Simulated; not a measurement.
Structures of equal composition on the (113) surface of germanium: 1 pair of surface atoms bonded, Cl on a paired Ge at depth 0.0 Å, H on the other 3 dangling bonds; 1 pair of surface atoms bonded, Cl on a one-bond Ge at depth 0.4 Å, H on the other 3 dangling bonds. The slabs share one bottom face, and each structure is named by its start. These are constructed structures in small cells; real faces may alloy, dewet or reconstruct in larger ones, and not all known structures of the face are among them. Slabs of about 14 Å with all that they carry, Fermi-Dirac smearing of 0.025 eV. Bottom of the slabs: built like the top, H on every dangling bond, free. Relaxed from the named starts with such symmetry as they have, on meshes of like density; energies extrapolated to zero smearing; no spin-orbit coupling, no U. Spin-polarised runs, if any, are marked in brackets, and their order is one that fits the cell; the others ran without spin. Where a second, spin-polarised start was run, the lower counts.

The numbers are results of PBE (plane waves to 420 eV, PAW), not measurements.

**Question.** Rank these by energy per 1x1 cell (lowest first), as PBE gives it.

**Answer.** 1 pair of surface atoms bonded, Cl on a one-bond Ge at depth 0.4 Å, H on the other 3 dangling bonds (0.000 eV, gap 0.73 eV on the mesh), 1 pair of surface atoms bonded, Cl on a paired Ge at depth 0.0 Å, H on the other 3 dangling bonds (0.013 eV, gap 0.77 eV on the mesh)
